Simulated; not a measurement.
# PBE against r2SCAN: Be, 2 layers

Consider Be in the hcp (Mg type) structure (space group P6_3/mmc, No. 194; a = 2.264 Å, c = 3.561 Å). Axes: x lies along a and z along c of the hexagonal cell.

(Cell as relaxed with PBE.)

Levels (PAW, earlier PAW set): PBE (420 eV, no spin-orbit coupling); r2SCAN (500 eV, without spin-orbit coupling).

Each level relaxes its own structure.

```tsv
base	PBE	r2SCAN
volume per atom	7.91 Å³	7.90 Å³
lattice parameter a	2.264 Å	2.263 Å
band gap	zero	zero
```

Modification: a free-standing slab of 2 layers (2 atoms, 1 a layer) is cut normal to the z axis, with 15 Å of vacuum and the in-plane cell held at bulk.

| quantity | PBE | r2SCAN |
|---|---|---|
| excess energy per area of both faces (slab less bulk energy over the cell's area: twice a surface energy) (uncertain by up to 0.07 J/m²) | 3.4 J/m² | (withheld) |
| band gap | zero | (withheld) |
| shortest interatomic distance | 2.264 Å | (withheld) |

### Question
Predict the r2SCAN column.

### Answer

- excess energy per area of both faces (slab less bulk energy over the cell's area: twice a surface energy) (uncertain by up to 0.07 J/m²), r2SCAN: 3.6 J/m²
- band gap, r2SCAN: zero
- shortest interatomic distance, r2SCAN: 2.263 Å

PBE's excess energy per area of both faces lies 0.15 J/m² below r2SCAN's; the two agree on the band gap. Neither level is exact; r2SCAN is the comparison here, not a measurement.

The excess energy carries the mismatch between the slab's and the bulk's meshes. Whether these cells are dynamically stable was not tested.
